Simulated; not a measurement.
Input and output of a self-consistent single point for CrPd₃ (P1, 4 atoms in the cell) (unnamed code).

Method: PBEsol, PAW files made with PBE (plane waves; the unnamed code).

The change in words: atoms moved at random. Reference geometry:
```yaml
crystal:
  lattice:
    - [3.89088, 0.00000, 0.00000]
    - [0.00000, 3.89088, 0.00000]
    - [0.00000, 0.00000, 3.89088]
  atoms:
    - { symbol: Cr, position: [0.00000, 0.00000, 0.00000], spin: 3.0 }
    - { symbol: Pd, position: [0.00000, 0.50000, 0.50000] }
    - { symbol: Pd, position: [0.50000, 0.00000, 0.50000] }
    - { symbol: Pd, position: [0.50000, 0.50000, 0.00000] }
```
(The spins are starting values, not results.)

Reference input (self-consistent single point, DFT, PBEsol, plane waves, PAW files made with PBE): kpoints.mp_grid.grid = 9 9 9; hamiltonian.xc = pbesol; hamiltonian.pseudopotentials = {kind: paw} (the program's default PAW files); magnetization.spin_polarized = true; scf.occupations.method = gaussian; scf.occupations.width = 0.272 eV. This run's input differs from it in these lines:

Unnamed-code input:
```diff
@@ -7,6 +7,6 @@
   atoms:
-    - { symbol: Cr, position: [0.000000, 0.000000, 0.000000], spin: 3.0 }
-    - { symbol: Pd, position: [0.000000, 0.500000, 0.500000] }
-    - { symbol: Pd, position: [0.500000, 0.000000, 0.500000] }
-    - { symbol: Pd, position: [0.500000, 0.500000, 0.000000] }
+    - { symbol: Cr, position: [0.000275, 0.020435, 0.003482], spin: 3.0 }
+    - { symbol: Pd, position: [0.007162, 0.498579, 0.502433] }
+    - { symbol: Pd, position: [0.509002, -0.011681, 0.486508] }
+    - { symbol: Pd, position: [0.483561, 0.492666, 0.007577] }
 kpoints:
```

Output, abridged:

```
SCF iter   1: F=—  HF=-24077.988979 eV  |F-HF|=—  |Δ(HF+E_count)|=         —  Δρ=1.28e-1 (↑1.22e-1 ↓1.28e-1)  dr2=4.88e1  dr2_m=1.25e-1  M=3.068 μB ∫|m|=3.159 μB  β_m=0.30  ethr=3.10e-3  ⟨swp⟩=5.2  Hψ=95273  notcnv=0
Mixer restart at iter 1: flushing history
all-band conjugate gradients solve this SCF's bands
preconditioner: auto → Kerker (q_TF=auto, 2.794 Å⁻¹)
spin=Collinear: Kerker preconditioning applied to the charge; magnetization (m = ρ↑ − ρ↓) channel mixes plain (no charge-response kernel on spin).
   [... lines left out ...]
SCF iter  13: F=—  HF=-24069.482711 eV  |F-HF|=—  |Δ(HF+E_count)|=   9.47e-9  Δρ=2.26e-6 (↑2.26e-6 ↓7.46e-7)  dr2=3.07e-9  dr2_m=9.69e-10  M=2.741 μB ∫|m|=3.284 μB  β_m=0.94  ethr=1.94e-10  ⟨swp⟩=1.9  Hψ=35334  notcnv=0  defer=1409
SCF iter  14: F=-24069.482711 eV  HF=-24069.482711 eV  |F-HF|=4.34e-9  |Δ(HF+E_count)|=  2.55e-10  Δρ=1.58e-6 (↑1.58e-6 ↓8.78e-7)  dr2=4.67e-9  dr2_m=1.44e-10  M=2.741 μB ∫|m|=3.284 μB  ethr=4.51e-12  ⟨swp⟩=6.7  Hψ=103074  notcnv=0
SCF 1 converged in 14 iterations: F = -24069.482711 eV  dr2 = 4.67e-9
Magnetization: 2.7407 μB (35.3704 up, 32.6296 down)
Absolute magnetization: 3.3055 μB (∫|ρ↑−ρ↓|, with the PAW one-centre terms)
Spin contamination: 0.3497 ħ² per cell (⟨S²⟩ above its minimum at these occupations)
Per-site moments (μB) at R_I (Å): [(2.7541754192896275, 1.0845067266087376), (-0.06972808166337634, 1.1025151154966593), (-0.07110466179565875, 1.1069694779577286), (-0.07056823423599903, 1.0845067266087376)]
Free energy (F): -24069.482711 eV
Internal energy: -24069.283334 eV  (E = F + TS)
E sigma→0 (E₀):  -24069.383023 eV
Entropy (-TS):   -0.199378 eV (-49.844 meV/atom)
Fermi energy:    18.454984 eV
--- Forces (eV/Å), atoms counted from 1 ---
  atom   1  Cr    -0.05510008    -0.44029693    -0.12571293
   [... lines left out ...]
  atom   4  Pd     0.61821350     0.12583624    -0.53926761
--- Stress (GPa, compression-positive) ---
       -6.205862       0.233460      -0.127113
        0.233460      -6.157771       0.105976
       -0.127113       0.105976      -6.113388
  P = ⅓ Tr σ = -6.1590 GPa (-61.590 kbar)
  The stress holds the Pulay correction. Without it, at fixed plane waves, as pw.x and ABINIT print it: P = -6.1992 GPa
```

The run converged in 14 iterations. Against the reference run the free energy rises by 19.5 meV/atom, the pressure goes from -7.04 to -6.16 GPa, the largest force goes from 0.000 to 0.830 eV/Å and the size of the net moment stays at 0.69 μB/atom.

The starting cell comes from a database of computed structures (which also holds hypothetical and non-ambient phases and stackings), without a prior relaxation at this level. For this run, on top of that: atoms moved at random. With one magnetic atom in the cell only a parallel order is possible. With a pressure of about -6 GPa the cell is away from its equilibrium volume at this level. The unnamed code's pressure includes its estimate of the finite-basis (Pulay) stress.

Cost on one core of a shared machine: roughly 3 min.
